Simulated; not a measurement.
Input and output of a self-consistent single point for CoF₂ (P4_2/mnm, 6 atoms in the cell) (unnamed code).

Method of the run: PBEsol+U, PAW files made with PBE (plane waves; the unnamed code).

```xyz
6
Lattice="4.7350 0.0000 0.0000 0.0000 4.7350 0.0000 0.0000 0.0000 3.2622" Properties=species:S:1:pos:R:3 pbc="T T T"
Co     0.0000     0.0000     0.0000
Co     2.3675     2.3675     1.6311
F      1.4410     1.4410     0.0000
F      3.2939     3.2939     0.0000
F      0.9264     3.8085     1.6311
F      3.8085     0.9264     1.6311
```
Moments meant for the start (each program seeds them in its own way; μB, in the order of the atoms Co Co F F F F): 3.0 3.0 0.0 0.0 0.0 0.0.

Reference input (self-consistent single point, DFT, PBEsol, plane waves, PAW files made with PBE): basis.ecutwfc = 420 eV; kpoints.mp_grid.grid = 5 5 7; hamiltonian.xc = pbesol; hamiltonian.pseudopotentials = {kind: paw} (an earlier, softer set of the program's PAW files); magnetization.spin_polarized = true; scf.occupations.method = fermi_dirac; scf.occupations.width = 0.02 eV. This run's input differs from it in these lines:

```diff
@@ -19,2 +19,6 @@
   pseudopotentials: { paw: { folder: ./paw }, kind: paw }
+  hubbard:
+    sites:
+      - { species: Co, l: d, u_eff: 5.0 }
+    projectors: ortho-atomic
 magnetization:
```

The program printed (abridged):

```
SCF iter   1: F=—  HF=-13415.102081 eV  |F-HF|=—  |Δ(HF+E_count)|=         —  Δρ=5.54e-1 (↑1.90e-1 ↓5.54e-1)  dr2=3.13e2  dr2_m=2.88e1  M=1.615 μB ∫|m|=1.641 μB  β_m=0.30  ethr=3.10e-3  ⟨swp⟩=5.9  Hψ=7419  notcnv=0
all-band conjugate gradients solve this SCF's bands
preconditioner: auto → Kerker (q_TF=auto, 2.654 Å⁻¹)
spin=Collinear: Kerker preconditioning applied to the charge; magnetization (m = ρ↑ − ρ↓) channel mixes plain (no charge-response kernel on spin).
   [... lines left out ...]
SCF iter  14: F=—  HF=-13384.903369 eV  |F-HF|=—  |Δ(HF+E_count)|=   7.73e-7  Δρ=1.64e-5 (↑1.51e-5 ↓1.64e-5)  dr2=6.45e-7  dr2_m=7.63e-9  M=6.000 μB ∫|m|=6.024 μB  β_m=0.89  ethr=2.56e-9  ⟨swp⟩=2.3  Hψ=3035  notcnv=0  defer=202
SCF iter  15: F=-13384.903369 eV  HF=-13384.903369 eV  |F-HF|=1.68e-8  |Δ(HF+E_count)|=   9.95e-8  Δρ=4.79e-6 (↑3.20e-6 ↓4.79e-6)  dr2=3.81e-8  dr2_m=1.25e-9  M=6.000 μB ∫|m|=6.024 μB  ethr=1.61e-10  ⟨swp⟩=8.3  Hψ=9187  notcnv=0
SCF 1 converged in 15 iterations: F = -13384.903369 eV  dr2 = 3.81e-8
Crystal: 6 atoms, lattice volume = 73.139 Å³
Symmetry: 8 space group operations
k-points: 28 of 175
Initial density: read from a saved state, or passed on in memory by an earlier SCF of this step, an earlier step, the calling program or the single point that …
Starting moments: Σ|m| = 6 μB on 2 of 6 sites; this step starts from the density that it was given
Initial wavefunctions: those read from a saved state, or passed on in memory by an earlier step or the calling program
iter 1 solved again at ethr=6.15e-11 eV; its pass at ethr=1.61e-6 eV (dr2=3.81e-8 eV) is discarded
   [... lines left out ...]
preconditioner: auto → Resta (q_TF=auto, 2.654 Å⁻¹)
spin=Collinear: Resta preconditioning applied to the charge; magnetization (m = ρ↑ − ρ↓) channel mixes plain (no charge-response kernel on spin).
Crystal: 6 atoms, lattice volume = 73.139 Å³
preconditioner: auto → Resta (q_TF=auto, 2.654 Å⁻¹)
spin=Collinear: Resta preconditioning applied to the charge; magnetization (m = ρ↑ − ρ↓) channel mixes plain (no charge-response kernel on spin).
WARN: an SCF from antiferromagnetic starting moments (-3.00, 3.00, 0.00, 0.00, 0.00, 0.00 Bohr magnetons, atom by atom) was not made, by what the run has read …
Absolute magnetization: 6.0162 μB (∫|ρ↑−ρ↓|, with the PAW one-centre terms)
Free energy (F): -13384.903369 eV
Fermi energy:    6.618444 eV
   [... lines left out ...]
--- Stress (GPa, compression-positive) ---
       -3.119520       0.000000       0.000000
        0.000000      -3.119520       0.000000
        0.000000       0.000000      -5.533492
  P = ⅓ Tr σ = -3.9242 GPa (-39.242 kbar)
  The stress holds the Pulay correction. Without it, at fixed plane waves, as pw.x and ABINIT print it: P = -4.4080 GPa
Occupation matrices written to occupation_matrices
```

The run converged in 21 iterations. Against the reference run the pressure goes from -7.31 to -3.92 GPa, the largest force goes from 0.004 to 0.086 eV/Å and the size of the net moment stays at 1.00 μB/atom.

The starting cell comes from a database of computed structures (which also holds hypothetical and non-ambient phases and stackings), without a prior relaxation at this level. Its lattice was rescaled by a random factor within 2.5 % of one. The magnetic order is the one reached from the typed start; others were not searched systematically. With U or open f shells several self-consistent states can exist. The program warned that, by what it read of turns of the moments, another magnetic order lies lower. With a pressure of about -4 GPa the cell is away from its equilibrium volume at this level. The unnamed code's pressure includes its estimate of the finite-basis (Pulay) stress.

These are the values that this program gave, and no reference: magnets with a U can end in a higher state.

Cost on one core of a shared machine: roughly 2 min.

Keys are those of the unnamed code.
